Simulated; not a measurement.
## TiSi (model structure, started from the FeSi type, P2₁3, No. 198, 8 atoms in the cell): properties by level of theory

```csv
level (code),equilibrium lattice constant a (Å),enthalpy of formation (eV/atom)
PBE,4.975,(withheld)
PBEsol,4.925,-0.568
PBE-D3(BJ),4.903,-0.573
```

### Question
What belongs in the gaps?

### Answer

- PBE, enthalpy of formation (eV/atom): -0.492

The program's density-functional and Hartree–Fock values are scalar-relativistic unless marked +SOC, with PAW data made under PBE.

The computed numbers hold no vibrational or temperature effects.

A model structure was made by putting elements into a prototype or built by hand; it is no filed structure, need not be a known phase, and can be a saddle point held by its symmetry.
